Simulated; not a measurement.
## (SiC)3/(AlN)1 wurtzite (11-20) superlattice on SiC (SiC held in this type, which need not be the stable form)

A (11-20) superlattice of 3 layers of SiC and 1 of AlN (both in the wurtzite type), in-plane lattice that of SiC; the cell holds Si6C6Al2N2 (SiC held in this type, which need not be the stable form).

These are PBE (plane waves to 420 eV, PAW) values and carry that method's errors. Spin–orbit coupling is left out; PBE gaps are too small against experiment. Its k-point mesh 5×5×4, Fermi–Dirac width 0.01 eV.

- period: 6.20 Å
- in-plane lattice vector: 5.355 Å
- strain of bulk AlN held on this lattice, in plane and along the normal: -1.22 and +1.12 %, then +0.15 %
- PBE gap of the superlattice over the mesh and listed points off it: 2.79 eV

```yaml
crystal:
  lattice:
    - [5.35535, 0.00000, 0.00000]
    - [0.00000, 5.07423, 0.00000]
    - [0.00000, 0.00000, 6.20140]
  atoms:
    - { symbol: Si, position: [0.99600, 0.00078, 0.00177] }
    - { symbol: C, position: [0.99534, 0.36962, 0.00486] }
    - { symbol: Si, position: [0.67067, 0.50078, 0.00177] }
    - { symbol: C, position: [0.67132, 0.86962, 0.00486] }
    - { symbol: Si, position: [0.50462, 0.99353, 0.24913] }
    - { symbol: C, position: [0.49575, 0.37043, 0.24913] }
    - { symbol: Si, position: [0.16205, 0.49353, 0.24913] }
    - { symbol: C, position: [0.17092, 0.87043, 0.24913] }
    - { symbol: Si, position: [0.99600, 0.00078, 0.49650] }
    - { symbol: C, position: [0.99534, 0.36962, 0.49340] }
    - { symbol: Si, position: [0.67067, 0.50078, 0.49650] }
    - { symbol: C, position: [0.67132, 0.86962, 0.49340] }
    - { symbol: Al, position: [0.49994, 0.00621, 0.74913] }
    - { symbol: N, position: [0.51420, 0.39301, 0.74913] }
    - { symbol: Al, position: [0.16672, 0.50621, 0.74913] }
    - { symbol: N, position: [0.15247, 0.89301, 0.74913] }
```
